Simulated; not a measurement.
## Na: pressure series

The reference is Na in the bcc (W type) structure (space group Im-3m, No. 229; a = 4.195 Å).

Cell and atoms are relaxed at each pressure.

The values are results of PBE, PAW, 420 eV (no spin-orbit coupling), not measurements.

Notes on the quantities. enthalpy: H = E + PV relative to the base's energy.

```tsv
change	density	shortest interatomic distance	enthalpy
base	1.03 g/cm³	6.865 bohr	–
pressure −1 GPa	0.86 g/cm³	7.290 bohr	-0.25 eV/atom
pressure 0.3 GPa	1.07 g/cm³	6.782 bohr	+0.07 eV/atom
pressure 0.7 GPa	1.12 g/cm³	6.687 bohr	+0.15 eV/atom
pressure 1.5 GPa	1.20 g/cm³	6.539 bohr	+0.32 eV/atom
pressure 3 GPa	1.32 g/cm³	6.329 bohr	+0.60 eV/atom
pressure 5 GPa	1.45 g/cm³	6.129 bohr	+0.95 eV/atom
pressure 7.5 GPa	1.59 g/cm³	5.946 bohr	+1.34 eV/atom
pressure 10 GPa	1.71 g/cm³	5.806 bohr	+1.70 eV/atom
```

Load acts through the strain it causes; cell and atoms are relaxed under it. No phonon test of stability was made. Competing high-pressure phases were not computed.
